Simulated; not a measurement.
The parent structure is CsPbCl3 in the cubic perovskite structure (space group Pm-3m, No. 221; a = 5.619 Å). Axes: x, y, z lie along the cube axes.

Level of theory: PBEsol (PAW, without spin-orbit coupling).

One thing is altered: uniaxial strain ε_zz = +1.05 %, all other strain components held at zero, atoms relaxed at fixed cell.

Problem. Predict the stress tensor and what it implies for the stiffness.

Solution. Stress of the strained cell less that of the base (GPa, compression positive):
```
  -0.08    0.00    0.00
   0.00   -0.08    0.00
   0.00    0.00   -0.58
```

Then −Δσ_ii/ε with ε = 0.0105 gives relaxed-ion elastic constants: C33 ≈ 55 GPa.

Stability against distortions was not tested. Many cubic perovskites are stable only at high temperature; tilts and polar distortions were not tested. This is not the structure that CsPbCl3 has at room temperature and ambient pressure.
